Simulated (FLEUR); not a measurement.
A self-consistent single point of Er (P-3m1, 2 atoms in the cell) with FLEUR.

Method of the run: PBEsol, all-electron FLAPW (FLEUR), scalar-relativistic valence.

```xyz
2
Lattice="1.7711 -3.0676 0.0000 1.7711 3.0676 0.0000 0.0000 0.0000 5.5621" Properties=species:S:1:pos:R:3 pbc="T T T"
Er     1.7711     1.0225     1.4405
Er     1.7711    -1.0225     4.1715
```
Moments meant for the start (each program seeds them in its own way; μB, in the order of the atoms Er Er): 3.0 3.0.

Reference input (self-consistent single point, DFT, PBEsol, all-electron FLAPW (FLEUR), scalar-relativistic valence): Kmax = 3.8 1/bohr; GmaxXC = 11.4 1/bohr; xcFunctional = PBEs; jspins = 2; l_soc = F; mode = hist; fermiSmearingEnergy = 0.00367493 Htr; mesh (inpgen div1-3) = 4 4 2; inpgen gamma flag = true; Gmax = 11.4 1/bohr; numbands = 0; maxIterBroyd = 99. This run's input differs from it in these lines:

```diff
@@ -24,3 +24,3 @@
    <calculationSetup>
-      <cutoffs Kmax="3.8" Gmax="11.4" GmaxXC="11.4" numbands="0"/>
+      <cutoffs Kmax="2.25" Gmax="6.8" GmaxXC="6.8" numbands="0"/>
       <scfLoop itmax="100" minDistance="0.00001" maxIterBroyd="99" imix="Anderson" alpha="0.05" precondParam="0.0" spinf="2.0"/>
```

Output, abridged:

```
 Iteration:     1   Distance:     157.35866469 me/bohr^3
 Iteration:     2   Distance:      19.38548258 me/bohr^3
 Iteration:     3   Distance:      17.45203909 me/bohr^3
 Iteration:     4   Distance:       8.50898301 me/bohr^3
 Iteration:     5   Distance:      13.85475063 me/bohr^3
   [... 91 lines left out ...]
 Iteration:    97   Distance:       0.00375451 me/bohr^3
 Iteration:    98   Distance:       0.00395920 me/bohr^3
 Iteration:    99   Distance:       0.00418561 me/bohr^3
 Iteration:   100   Distance:       0.00378957 me/bohr^3
 Run finished successfully
 Stop message:
   all done

[file out, last iteration]
             iter=    100
[...]
          total density-effective poten   -4.4973512478E+04
          total charge density-energy d   -5.4994856634E+02
 Updated energy parameters for spin:           1
 Updated energy parameters for spin:           2
[...]
 fermi energy and band-weighting factors:
   [... lines left out ...]
          first approx. to ef    (T=0)  :   0.210234 htr   (energy of the highest occ. eigenvalue)
FERHIS:  Fermi-Energy by histogram:
          bandgap                     :   0.000420 htr
          charge neutrality (T=0)     :   0.000000    (zero if the highest occ. eigenvalue is "entirely" occupied)
     EF_NEWTON:  Adjust Fermi-Energy by Newton-Method.
 Direct bandgap for spin            1 :    3.9556348924048579E-003  Htr
 Direct bandgap for spin            2 :    6.4577076573074932E-003  Htr
 ---->    free energy=                    -26190.4076892968 htr
   [... lines left out ...]
SPIN-2 FORCE FOR ATOM TYPE=  1  X=  0.000   Y= -3.865   Z=  2.675      FX_SP = 0.000000 FY_SP = 0.000000 FZ_SP =-0.005206
 ***** TOTAL FORCES ON ATOMS *****
 TOTAL FORCE FOR ATOM TYPE=  1  X=  0.000   Y= -3.865   Z=  2.675
                       FX_TOT= 0.000000 FY_TOT= 0.000000 FZ_TOT=-0.007821
No new postions, force convergence required= 0.00001; max force distance= 0.00000
---->    distance of charge densities for spin  1                 it=  100:     0.002589 me/bohr**3
---->    distance of charge densities for spin  2                 it=  100:     0.002314 me/bohr**3
---->    distance of charge densities for it=  100:     0.003790 me/bohr**3
---->    distance of spin densities for it=  100:     0.003123 me/bohr**3
GENERALIZED ANDERSON MIXING: alpha=   0.05000 History-length=1
     ******* it=100  is completed********
```

The run ended unconverged after 100 iterations. Its moments had all but vanished (0.03 μB per atom), while the reference input converged to a ferromagnetic state with 2.33 μB per atom. The energy and forces above therefore belong to a different magnetic state, at a cutoff that is too low for Er. 

The starting cell has typed, rounded lattice constants, without a prior relaxation at this level. Its lattice was rescaled by up to half a per cent. One atom was moved a little off its site on purpose. Spin-orbit coupling is off. Values depend on the basis (sphere radii, cutoffs, local orbitals), which need not be converged.

Cost on one core of a shared machine: roughly 3 min.
